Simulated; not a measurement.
Band offset of MgTe/CdTe (111) on MgTe by the potential line-up, from a (111) superlattice of 4 double layers of MgTe and 5 of CdTe (both in the zinc blende type), in-plane lattice that of MgTe; the cell holds Mg4Te9Cd5 (MgTe held in this type, which need not be the stable form). Offsets are the edge of CdTe less that of MgTe.

Values marked by level come from PBE (plane waves to 420 eV, PAW); HSE06 (plane waves to 420 eV, PAW); HSE06 with spin-orbit coupling (plane waves to 420 eV, PAW). Geometries and values that name no level are of the first. Values not marked SOC have no spin–orbit coupling. Its k-point mesh 6×6×1, Fermi–Dirac width 0.01 eV. HSE06 ran on meshes of its own (6×6×1, 6×6×2); its edges and gaps are taken over the mesh and over extra points off it, mostly where PBE has its edges.

```json
[
 {"quantity (eV)": "valence edge over the bulk's mean potential (HSE06)", "MgTe": "-0.966", "CdTe": "-0.479"},
 {"quantity (eV)": "conduction edge over the same (HSE06)", "MgTe": "2.202", "CdTe": "0.947"}
]
```

In the superlattice the mean electrostatic potential energy in CdTe lies +0.224 eV against that in MgTe (PBE).

Work out the offsets and the type of alignment.

Valence: -0.479 − (-0.966) + (+0.224) = +0.71 eV. Conduction: 0.947 − (2.202) + (+0.224) = -1.03 eV. The junction is type I (straddling).
